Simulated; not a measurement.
**Competing hops of Cl vacancy in CaCl2 (P4_2/mnm), charge state +1**

System: Cl vacancy in CaCl2 (P4_2/mnm) (charge state +1). This rutile-type host is the high-temperature form; at room temperature CaCl2 is orthorhombic (Pnnm), and the cell was held tetragonal here, so the static barriers needn't hold for that phase. The numbers are results of PBE, PAW (plane waves to 420 eV), not measurements.

Settings: 72 host sites, the relaxed PBE lattice, the Γ point alone, smearing 0.01 eV, spin-restricted, no image-charge correction. No zero-point or tunnelling terms. The charge state is imposed; whether it is stable for some Fermi level was not computed. Forms of the defect that were not tried may lie lower.

Barriers: single points on a 2×2×2 k-point mesh shifted by half a step at the bands' geometries.

| Route | Start site over the lowest site run (eV) | Hop (Å) | Forward barrier (eV) | Backward barrier (eV) | Neighbours at the start | Neighbours at the saddle | Saddle order | Forward, on the band's own sampling (eV) |
|---|---|---|---|---|---|---|---|---|
| one Cl atom jumps into the vacancy from a nearby Cl site | 0.00 | 3.67 | 0.45 | 0.45 | Ca at 2.74, Ca at 2.79, Ca at 2.82 Å | Ca at 2.65, Ca at 2.87; Cl at 3.43 Å | first order | 0.45 |
| one Cl atom jumps into the vacancy from a nearby Cl site | 0.00 | 3.29 | 0.55 | 0.55 | 2 Ca at 2.71, Ca at 2.88 Å | 2 Ca at 2.52 Å | first order | 0.55 |
| one Cl atom jumps into the vacancy from a nearby Cl site | 0.00 | 4.06 | 0.74 | 0.74 | Ca at 2.71, Ca at 2.73, Ca at 2.80 Å | Ca at 2.64, Ca at 3.00, Ca at 3.01; 2 Cl at 3.37 Å | inconclusive, on a symmetry element | 0.73 |

Paths come from CI-NEB runs. Of the routes that converged and passed our checks, the lowest saddle point lies 0.45 eV above the lowest of the sites run (one Cl atom jumps into the vacancy from a nearby Cl site); other sites, such as split forms, and other routes may lie lower. A band can be held on a symmetry element, so unchecked saddle points there may be too high.
